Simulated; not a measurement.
Consider the following.

End structure of the (21-30) surface of hexagonal (lonsdaleite) Ge in its 1x1 cell, outermost plane spacing 0.44 Å in the ideal cut:

```
CELL_PARAMETERS angstrom
      6.68939     0.00000     0.00000
      0.00000    10.74284     0.00000
      0.00000     0.00000    27.50000
ATOMIC_POSITIONS crystal
  Ge 0.57196 0.22119 0.29800
  Ge 0.92804 0.22119 0.29800
  Ge 0.07253 0.42205 0.31805
  Ge 0.42747 0.42205 0.31805
  Ge 0.57416 0.86112 0.35463
  Ge 0.92584 0.86112 0.35463
  Ge 0.06356 0.07307 0.35791
  Ge 0.43644 0.07307 0.35791
  Ge 0.56421 0.50231 0.39525
  Ge 0.93579 0.50231 0.39525
  Ge 0.06402 0.71321 0.41362
  Ge 0.43598 0.71321 0.41362
  Ge 0.56281 0.14307 0.43994
  Ge 0.93719 0.14307 0.43994
  Ge 0.06263 0.35670 0.45919
  Ge 0.43737 0.35670 0.45919
  Ge 0.56302 0.78469 0.49449
  Ge 0.93698 0.78469 0.49449
  Ge 0.06302 0.00102 0.50551
  Ge 0.43698 0.00102 0.50551
  Ge 0.56263 0.42901 0.54081
  Ge 0.93737 0.42901 0.54081
  Ge 0.06281 0.64264 0.56006
  Ge 0.43719 0.64264 0.56006
  Ge 0.56402 0.07251 0.58638
  Ge 0.93598 0.07251 0.58638
  Ge 0.06421 0.28340 0.60475
  Ge 0.43579 0.28340 0.60475
  Ge 0.56356 0.71264 0.64209
  Ge 0.93644 0.71264 0.64209
  Ge 0.07416 0.92460 0.64537
  Ge 0.42584 0.92460 0.64537
  Ge 0.57253 0.36366 0.68195
  Ge 0.92747 0.36366 0.68195
  Ge 0.07196 0.56453 0.70200
  Ge 0.42804 0.56453 0.70200
```

Set-up: 36 atoms, 11.1 Å thick at the start; mesh 4x3x1; 0.025 eV smearing; dipole correction on; single point; on the structure that PBE left under its start's symmetry; no spin (no spin-polarised run to compare, though such a face may carry moments), no spin-orbit, no U. Its gap by band count is narrow, 0.07 eV on this mesh, and the smearing reaches across it.

Task: Give the surface energy (mean of both faces) at the level r2SCAN, at the PBE geometry.

Result: 1.16 J/m²
